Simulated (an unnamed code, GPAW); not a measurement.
An unnamed-code input for a self-consistent single point of BiN (P1, 4 atoms in the cell) (DFT, LDA (PW92), plane waves, PAW files made with PBE):

Unnamed-code input:
```yaml
crystal:
  lattice:
    - [3.613745, 0.000000, 0.000000]
    - [0.345924, 3.644288, 0.000000]
    - [0.076798, -0.001919, 5.317762]
  atoms:
    - { symbol: Bi, position: [0.647875, 0.907677, 0.954491] }
    - { symbol: Bi, position: [0.097437, 0.361753, 0.462125] }
    - { symbol: N, position: [0.696753, 0.937227, 0.550176] }
    - { symbol: N, position: [0.066915, 0.297214, 0.044128] }
kpoints:
  mp_grid:
    grid: [5, 5, 3]
hamiltonian:
  xc: lda
  pseudopotentials:
    paw: { folder: ./paw }
    kind: paw
scf:
  occupations:
    method: fermi_dirac
    width: 0.05 eV
output:
  forces: true
  eigenvalues: true
  stress: true
```

Task: Translate this input to GPAW.

Result: This is the input that was run; spellings and numerical settings could be chosen otherwise.

```python
from ase import Atoms
from ase.units import GPa
from gpaw import GPAW, PW, FermiDirac

atoms = Atoms(['Bi', 'Bi', 'N', 'N'],
              cell=[[3.613745, 0.000000, 0.000000],
                    [0.345924, 3.644288, 0.000000],
                    [0.076798, -0.001919, 5.317762]],
              scaled_positions=[[0.647875, 0.907677, 0.954491],
                                [0.097437, 0.361753, 0.462125],
                                [0.696753, 0.937227, 0.550176],
                                [0.066915, 0.297214, 0.044128]],
              pbc=True)

calc = GPAW(mode=PW(900),
            xc='LDA',
            kpts=(5, 5, 3),
            occupations=FermiDirac(0.05),
            nbands=-6,
            convergence={'density': 1e-05, 'bands': -4},
            symmetry={'symmorphic': False, 'tolerance': 0.0005},
            maxiter=100)

atoms.calc = calc

energy = atoms.get_potential_energy()
print('Energy (eV):', round(energy, 6))
forces = atoms.get_forces()
print('Forces (eV/Ang):')
print(forces.round(5))
stress = atoms.get_stress()
print('Stress (GPa, Voigt):', (stress / GPa).round(4))
```

Basis, cutoffs, solver keys and any potentials are the target program's own. This input uses DFT LDA (Perdew-Wang 92), plane waves, GPAW PAW datasets LDA (gpaw-data 1.0.1). LDA parametrisations can differ slightly between programs.

The starting cell comes from a database of computed structures (which also holds hypothetical and non-ambient phases and stackings), without a prior relaxation at this level. Its lattice was rescaled by a random factor within 2.5 % of one. For this run, on top of that: atoms moved at random.
